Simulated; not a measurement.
A structure of Hf 3C with intrinsic stacking, 8 layers (in a parent form that need not be the stable one) off equilibrium:

```
CELL_PARAMETERS angstrom
      3.17302     0.00000     0.00000
     -1.58651     2.74792     0.00000
      0.00000     0.00000    20.72609
ATOMIC_POSITIONS crystal
  Hf 0.00000 0.00000 0.00000
  Hf 0.33333 0.66667 0.12500
  Hf 0.66667 0.33333 0.25000
  Hf 0.00000 0.00000 0.37500
  Hf 0.33333 0.66667 0.50000
  Hf 0.66667 0.33333 0.62500
  Hf 0.00000 0.00000 0.75000
  Hf 0.33333 0.66667 0.87500
```

All values below come from PBE (plane waves to 420 eV, PAW). Spin–orbit coupling is left out. Its k-point mesh 27×27×6, Fermi–Dirac width 0.1 eV.

Question: What forces act on the atoms (eV/Å, in the order given), and what is the pressure?

Answer: 
```json
[
 {"atom": "Hf1", "Fx": "0.000", "Fy": "0.000", "Fz": "0.027"},
 {"atom": "Hf2", "Fx": "0.000", "Fy": "0.000", "Fz": "-0.068"},
 {"atom": "Hf3", "Fx": "0.000", "Fy": "0.000", "Fz": "-0.034"},
 {"atom": "Hf4", "Fx": "0.000", "Fy": "0.000", "Fz": "0.002"},
 {"atom": "Hf5", "Fx": "0.000", "Fy": "0.000", "Fz": "-0.002"},
 {"atom": "Hf6", "Fx": "0.000", "Fy": "0.000", "Fz": "0.034"},
 {"atom": "Hf7", "Fx": "0.000", "Fy": "0.000", "Fz": "0.068"},
 {"atom": "Hf8", "Fx": "0.000", "Fy": "0.000", "Fz": "-0.027"}
]
```

Pressure: 0.07 GPa.
